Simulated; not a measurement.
Take TiAl (space group P4/mmm, No. 123; a = 2.8243 Å, c = 4.0708 Å) as the base. Axes: x, y, z lie along a, b, c of the conventional cell.

The change: the cell is compressed by 3.71 % along x with no lateral relaxation; the atoms relax in the strained cell.

Levels (PAW): PBE (420 eV, no SOC); r2SCAN (500 eV, without spin-orbit coupling).

The geometry is relaxed with PBE.

```
Item            Value
------------  -------
PBE pressure  4.7 GPa
```

Task: How does going to r2SCAN change the pressure?

Result: The pressure drops by 1.2 GPa, from 4.7 GPa to 3.5 GPa.

Single points use the geometry relaxed with PBE. Their cutoffs differ, which shifts pressures a little. No phonon test of stability was made. All final runs are without spin polarisation.
